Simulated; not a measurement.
We look at the energy of the reaction as written. Reaction: 2 S (Fddd) + Sn (white tin) → cell A. A negative value means that the right-hand side lies lower.

Cell A: a layer of SnS2 (CdI2 type, P-3m1), 3 atoms, hexagonal cell of 3.67 Å (11.7 Å²), symmetry P-3m1 within 0.02 Å, 3.0 Å thick under 16 Å of vacuum, in-plane vectors held at the crystal's; planes from bottom to top: S | Sn | S; all atoms within 0.5 Å of the crystal's sites, in a cell too small to show a reconstruction; spin state with PBE: run without spin, k-point mesh 9×9×1.
```yaml
crystal:
  lattice:
    - [3.66908, 0.00000, 0.00000]
    - [-1.83454, 3.17752, 0.00000]
    - [0.00000, 0.00000, 18.72777]
  atoms:
    - { symbol: S, position: [0.66667, 0.33333, 0.42085] }
    - { symbol: Sn, position: [0.00000, 0.00000, 0.50000] }
    - { symbol: S, position: [0.33333, 0.66667, 0.57915] }
```

Reference: S (Fddd), 32 atoms in the cell, k-point mesh 4×4×4 on the run's own vectors. Conventional cell: a = 10.321 Å, b = 12.692 Å, c = 24.375 Å, α = 90.00°, β = 90.00°, γ = 90.00°.

Reference: Sn (white tin, I4₁/amd), 2 atoms in the cell, k-point mesh 22×22×22 on the run's own vectors. Conventional cell: a = 5.8626 Å, b = 5.8626 Å, c = 3.1683 Å, α = 90.00°, β = 90.00°, γ = 90.00°.

Plane-wave PAW calculations with the program, its default PAW set, cutoff 500 eV. The structures are at rest with PBE+D3(BJ), within the held lattices; other levels are single points on them. Neutral cells; Fermi-Dirac smearing of at most 0.10 eV in the solids, energies taken to zero width. The lattices are those relaxed with PBE+D3(BJ), so at other levels the solids can be strained, which adds to the spread. Larger cells are relaxed from a start prepared with the learned potential CHGNet, on a coarser mesh till forces fall under 0.03 eV/Å, which some starts already meet. A dispersion term (D3(BJ), or D4 for r2SCAN) was computed beside these levels and is taken off wherever the name lacks it. No zero-point or thermal terms. No structure search was made; lower ones may exist. The runs are scalar-relativistic, without spin-orbit coupling.

Question: Predict the value from r2SCAN+D4.

Answer: -1.48 eV, for 2 S (Fddd) + Sn (white tin) → cell A.

Question: List the value at the remaining levels and say how far they part.

Answer: 
| Method | value (eV) | less r2SCAN+D4 |
|---|---|---|
| r2SCAN | -1.57 | -0.09 |

The levels shown span 0.09 eV, from r2SCAN (-1.57) to r2SCAN+D4 (-1.48).
